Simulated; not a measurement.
# Worked sum: surface energy of the Bi2Se3(0001) slab, the mean of its two faces

Subject: the surface energy of the Bi2Se3(0001) slab, the mean of its two faces. Reaction: 5 Bi2Se3 (R-3m) → cell A.

A: a slab of Bi2Se3 (R-3m) cut along (0001), 25 atoms, hexagonal cell of 4.14 Å (14.9 Å²), symmetry P-3m1 within 0.02 Å, 44.9 Å thick under 16 Å of vacuum, in-plane vectors held at the crystal's; planes from bottom to top: Se | Bi | Se | Bi | Se × 2 | Bi | Se | Bi | … | Se × 2 | Bi | Se | Bi | Se × 2 | Bi | Se | Bi | Se, in five layers with no bond between them; all atoms within 0.5 Å of the crystal's sites, in a cell too small to show a reconstruction; spin state with PBE: run without spin.

Setting: static, neutral cells (PAW) whose structures rest at the PBE+D3(BJ) level. The program runs with its default PAW set. Other levels take these structures. The lattices are those relaxed with PBE+D3(BJ), so at other levels the solids can be strained. Larger cells are relaxed from a start prepared with the learned potential CHGNet till forces fall under 0.03 eV/Å, which some starts already meet. A dispersion term (D3(BJ), or D4 for r2SCAN) was computed beside these levels and is taken off wherever the name lacks it. Spin-orbit coupling is left out.

Total energies of the cells in eV, at zero smearing width. They compare only within one column; the weights balance every element.

```tsv
cell	atoms	weight	r2SCAN
A: Bi2Se3(0001) slab	25	+1	-206292.87455
Bi2Se3 (R-3m)	5	−5	-41258.57901
```

r2SCAN: (-206292.87455) − 5 × (-41258.57901) = 0.0205 eV; dividing by 2 × 14.867 Å² and converting at 16.022 J/m² per eV/Å² gives 0.01 J/m². This is r2SCAN without its D4 term: the cut runs between layers held together largely by dispersion, so the value is far too low for the real surface.
